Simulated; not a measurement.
Start from PtS₂ in the CdI2 type structure (space group P-3m1, No. 164; a = 3.5595 Å, c = 4.3823 Å; layered; relaxed with 0.1 eV smearing).

Calculations: Kohn–Sham DFT with the PBEsol-D3(BJ) functional, run with PAW and 420 eV plane waves, no SOC.

The change: an isotropic linear strain of +5.88 %; the atoms relax in the strained cell.

**Question.** What does the calculation give for the valence-band top at Γ after the change?

**Answer.** The valence-band top at Γ (three highest levels, from the VBM) amounts to 0.00, -1.53, -1.53 eV.

**Question.** Estimate the effect on the energy relative to the base.

**Answer.** The energy grows by 133 meV/atom.

Spin-orbit coupling, missing from the scalar runs, can matter with Pt. The levels and masses belong to the bands next to the band gap. Stability against distortions was not tested. All final runs are without spin polarisation.
